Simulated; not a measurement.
Band structure of the (111) slab of Pt (cut from a parent of space group no. 225; 20 atoms in the cell).

```yaml
crystal:
  lattice:
    - [5.66010, 0.00000, 0.00000]
    - [2.83005, 4.90179, 0.00000]
    - [0.00000, 0.00000, 25.10630]
  atoms:
    - { symbol: Pt, position: [0.83333, 0.83333, 0.31865] }
    - { symbol: Pt, position: [0.33333, 0.33333, 0.31865] }
    - { symbol: Pt, position: [0.83333, 0.33333, 0.31865] }
    - { symbol: Pt, position: [0.33333, 0.83333, 0.31865] }
    - { symbol: Pt, position: [0.50000, 0.50000, 0.40932] }
    - { symbol: Pt, position: [0.00000, 0.00000, 0.40932] }
    - { symbol: Pt, position: [0.50000, 0.00000, 0.40932] }
    - { symbol: Pt, position: [0.00000, 0.50000, 0.40932] }
    - { symbol: Pt, position: [0.16667, 0.16667, 0.50000] }
    - { symbol: Pt, position: [0.66667, 0.66667, 0.50000] }
    - { symbol: Pt, position: [0.16667, 0.66667, 0.50000] }
    - { symbol: Pt, position: [0.66667, 0.16667, 0.50000] }
    - { symbol: Pt, position: [0.83333, 0.83333, 0.59068] }
    - { symbol: Pt, position: [0.33333, 0.33333, 0.59068] }
    - { symbol: Pt, position: [0.83333, 0.33333, 0.59068] }
    - { symbol: Pt, position: [0.33333, 0.83333, 0.59068] }
    - { symbol: Pt, position: [0.50000, 0.50000, 0.68136] }
    - { symbol: Pt, position: [0.00000, 0.00000, 0.68136] }
    - { symbol: Pt, position: [0.50000, 0.00000, 0.68136] }
    - { symbol: Pt, position: [0.00000, 0.50000, 0.68136] }
```

Computed with PBE, PAW files (plane waves).

Settings: kpoints.mp_grid.grid = 6 6 1; hamiltonian.xc = pbe; hamiltonian.pseudopotentials = {kind: paw} (the program's default PAW files); scf.occupations.method = methfessel_paxton; scf.occupations.width = 0.272 eV; kpoints.band_path.path = [[0.0, 0.0, 0.0], [0.0, -0.5, 0.0], [0.33333333, -0.33333333, 0.0], [0.0, 0.0, 0.0]]; kpoints.band_path.npoints = 6.

The starting cell comes from a database of computed structures (which also holds hypothetical and non-ambient phases and stackings), without a prior relaxation at this level. The slab is cut from that crystal, and its faces are unrelaxed. Its lattice was rescaled in the plane by a random factor within 2.5 % of one. Spin-orbit coupling is off. Spin polarisation is off.

Levels in eV from the Fermi level, bands 177 to 184:
```
point    177    178    179    180    181    182    183    184
-----  -----  -----  -----  -----  -----  -----  -----  -----
Γ       0.26   0.26   0.26   0.48   0.48   0.48   0.51   0.51
M      -0.31  -0.31   0.00   0.00   0.10   0.10   0.10   0.10
K      -0.44  -0.39  -0.39  -0.39  -0.30  -0.20  -0.20  -0.16
```

Bands cross the Fermi level along this path, so the cell is metallic at this level.

Keys are those of the program.
